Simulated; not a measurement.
(Ga,In)2O3 alloys, corundum start, 40-atom cells

Cells and atoms relaxed. Order is of the mixed sites (0 random, negative unlike neighbours favoured); cells of high symmetry are ordered arrangements. Sheared cells and those that changed their type are left out. Enthalpies are against end members in the corundum type. The corundum type need not be the stable form of Ga2O3 and In2O3, so that mixing against the stable forms can cost more.

Calculation: PBE (plane waves to 420 eV, PAW). Spin–orbit coupling is left out; PBE gaps are too small against experiment.

```tsv
site fractions	space group	order in the first shell	volume (Å³/atom)	mixing enthalpy (meV a site of the first mixed sublattice)	PBE gap (eV)
Ga 0.125, In 0.875	C2	-0.14	12.83	43	1.03
Ga 0.250, In 0.750	P1	0.00	12.45	67	1.12
Ga 0.750, In 0.250	P1	0.00	10.85	78	1.75
Ga 0.875, In 0.125	C2	-0.14	10.46	50	2.07
```
